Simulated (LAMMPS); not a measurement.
Simulation of MoS2 (2H), 672 atoms, at 2100 K and 0 GPa, heated as the crystal.

All values are model results, not measurements: classical MD, pair style rebomos, file MoS.rebomos (LAMMPS).

```tsv
frequency (THz)	spectral density (1/THz), total	spectral density (1/THz), Mo	spectral density (1/THz), S
0.1460	0.0035	0.0021	0.0014
0.7290	0.0021	0.0012	0.0009
1.312	0.0132	0.0076	0.0057
1.896	0.0183	0.0107	0.0075
2.479	0.0181	0.0105	0.0075
3.062	0.0176	0.0107	0.0069
3.646	0.0298	0.0179	0.0119
4.229	0.0514	0.0316	0.0198
4.812	0.0301	0.0191	0.0109
5.396	0.0557	0.0368	0.0189
5.979	0.0936	0.0643	0.0293
6.562	0.0959	0.0678	0.0281
7.146	0.0940	0.0660	0.0280
7.729	0.0398	0.0255	0.0143
8.312	0.0279	0.0069	0.0210
8.896	0.0382	0.0040	0.0342
9.479	0.0527	0.0038	0.0489
10.06	0.0609	0.0046	0.0564
10.65	0.0802	0.0085	0.0717
11.23	0.1465	0.0234	0.1231
11.81	0.1541	0.0261	0.1280
12.40	0.1107	0.0180	0.0927
12.98	0.1136	0.0222	0.0914
13.56	0.1162	0.0249	0.0913
14.15	0.0877	0.0201	0.0676
14.73	0.0502	0.0118	0.0384
15.31	0.0292	0.0062	0.0230
15.90	0.0181	0.0032	0.0148
16.48	0.0119	0.0018	0.0101
17.06	0.0085	0.0012	0.0073
17.65	0.0066	0.0009	0.0057
18.23	0.0053	0.0006	0.0046
18.81	0.0040	0.0005	0.0036
19.40	0.0032	0.0004	0.0029
19.98	0.0027	0.0003	0.0024
20.56	0.0023	0.0003	0.0020
21.15	0.0019	0.0002	0.0017
21.73	0.0018	0.0002	0.0016
22.31	0.0016	0.0002	0.0014
22.90	0.0015	0.0002	0.0014
23.48	0.0014	0.0001	0.0013
24.06	0.0012	0.0001	0.0011
24.65	0.0011	0.0001	0.0010
25.23	0.0010	0.0001	0.0009
25.81	0.0009	0.0001	0.0008
26.40	0.0008	0.0001	0.0007
26.98	0.0006	0.0000	0.0006
27.56	0.0005	0.0000	0.0005
28.15	0.0005	0.0000	0.0004
28.73	0.0004	0.0000	0.0004
```

Main features:
- state found: crystalline layers that stay intact (each Mo keeps six S neighbours, each S three Mo) but slide over one another as a whole within 21 ps; not molten
- mean frequency of the velocity spectrum: 10.3 THz
